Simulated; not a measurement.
Defect migration in K2GeF6 (P-3m1): interstitial K, charge state +1. Method: PBE, PAW (plane waves to 420 eV).

72-site cell at the relaxed PBE lattice, the Γ point alone, smearing 0.01 eV, spin-restricted, no finite-size correction. Static, classical nuclei. The charge state is imposed; whether it is stable for some Fermi level was not computed. Sites that were not tried may lie lower.

Barriers: single points on a 2×2×2 k-point mesh shifted by half a step along c at the bands' geometries.

Relaxed starting cell (atoms counted from 1):

```xyz
73
Lattice="11.5188 0.0000 0.0000 -5.7594 9.9756 0.0000 0.0000 0.0000 9.6100" Properties=species:S:1:pos:R:3 pbc="T T T"
K     -0.0852     3.2999     3.3430
K      0.0474     3.1474     8.2426
K     -3.3451     8.7358     4.0634
K     -2.9305     8.4159     8.1174
K      5.7440     3.3225     3.2710
K      5.8563     3.1645     8.0914
K      2.7925     8.4245     3.4095
K      3.0658     8.4004     8.3198
K      2.9985     1.6552     1.3478
K      2.8408     1.8818     6.0480
K      0.5882     6.4543     0.6802
K      0.0982     6.6731     6.2679
K      8.6255     1.6576     1.5046
K      8.4447     1.6583     6.2975
K      5.7705     6.5835     1.4178
K      5.5584     6.6203     6.1191
Ge     0.0589    -0.0282     0.3483
Ge    -0.2665     0.1413     5.1343
Ge    -2.8415     4.9351    -0.1295
Ge    -2.9603     4.9989     4.9171
Ge     5.8405    -0.0627    -0.0347
Ge     5.6483     0.0566     4.8292
Ge     3.1289     4.8356    -0.3863
Ge     2.7987     5.0386     4.3984
F      4.3083     0.7727     3.7808
F      4.5517     0.7060     8.5510
F      1.5590     5.8112     3.2803
F      1.8395     5.6384     8.1741
F      9.9598     0.8359     4.0520
F     10.2878     0.6623     8.8671
F      7.7153     5.9832     3.5766
F      7.4500     5.2683     8.2071
F     -1.5628     4.6774     1.2032
F     -2.0761     4.0949     6.1980
F     -4.4134     9.2639     1.4681
F     -4.6872     9.4000     6.1820
F      4.3735     4.0642     0.7002
F      4.0461     4.2676     5.4841
F      1.3703     9.0987     1.0058
F      1.1918     9.2944     5.8600
F      2.8118     3.5058     3.3901
F      3.0825     3.3262     8.2070
F     -0.1333     8.4814     3.8506
F      0.1197     8.4060     8.5135
F      8.6015     3.5354     3.8120
F      8.9744     3.2494     8.8651
F      5.5610     8.5801     4.1295
F      5.8758     8.4036     8.9622
F     -0.0098     1.5381     1.3092
F     -0.2988     1.6535     6.1396
F     -3.1914     6.6252     0.5172
F     -3.0263     6.5673     5.8811
F      5.8397     1.4113     1.0447
F      5.6523     1.6029     5.8112
F      3.1496     6.3720     0.6261
F      2.7790     6.5619     5.4228
F      1.0522     0.9312     4.1227
F      1.3884     0.7169     8.9349
F     -1.3109     5.5206     4.2815
F     -1.4475     5.6509     8.5106
F      6.9334     0.7832     3.7536
F      7.1802     0.7101     8.5923
F      4.1861     5.7655     3.4352
F      4.4553     5.5651     8.2213
F      1.7614     4.1231     0.6130
F      1.4374     4.3150     5.3988
F     -1.2499     9.1220     0.9481
F     -1.4451     9.3198     5.8828
F      7.3866     4.2469     0.9773
F      6.9417     4.4299     5.5249
F      4.4821     9.1938     1.3554
F      4.2089     9.3175     6.1496
K     -1.6654     7.0509     2.3977
```
Cell charge +1.

End state 1 differs by these moves (Å; atoms that move under 0.15 Å are left out):

| atom | element | Δx | Δy | Δz |
|---|---|---|---|---|
| 3 | K | -0.13 | -0.24 | 0.00 |
| 6 | K | 0.10 | 0.15 | 0.00 |
| 11 | K | -0.12 | -0.22 | 0.00 |
| 14 | K | 0.11 | 0.17 | 0.00 |
| 25 | F | 0.13 | -0.48 | -0.20 |
| 26 | F | 0.38 | 0.18 | -0.34 |
| 31 | F | -0.47 | -0.13 | 0.20 |
| 32 | F | -0.02 | 0.40 | 0.34 |
| 33 | F | 0.13 | -0.45 | -0.20 |
| 34 | F | 0.39 | 0.19 | -0.34 |
| 39 | F | -0.44 | -0.12 | 0.20 |
| 40 | F | -0.01 | 0.42 | 0.34 |
| 43 | F | 0.46 | -0.14 | 0.43 |
| 46 | F | -0.23 | 0.14 | -0.27 |
| 51 | F | 0.43 | -0.14 | 0.43 |
| 54 | F | -0.25 | 0.14 | -0.29 |
| 59 | F | -0.34 | 0.32 | -0.43 |
| 62 | F | 0.26 | -0.14 | 0.27 |
| 67 | F | -0.32 | 0.30 | -0.43 |
| 70 | F | 0.26 | -0.16 | 0.29 |
| 73 | K | 0.49 | 0.83 | 0.00 |

**Question.** Give the forward and backward barriers to end state 1 at the level PBE, PAW.

**Answer.** forward 0.088 eV, backward 0.088 eV; at the saddle point atom 73 has neighbours 2 F at 2.47, 2 F at 2.48, F at 3.18; K at 2.88, K at 2.90 Å. The saddle point's order was not checked, and it lies on a symmetry element of the cell, where a band can be held.
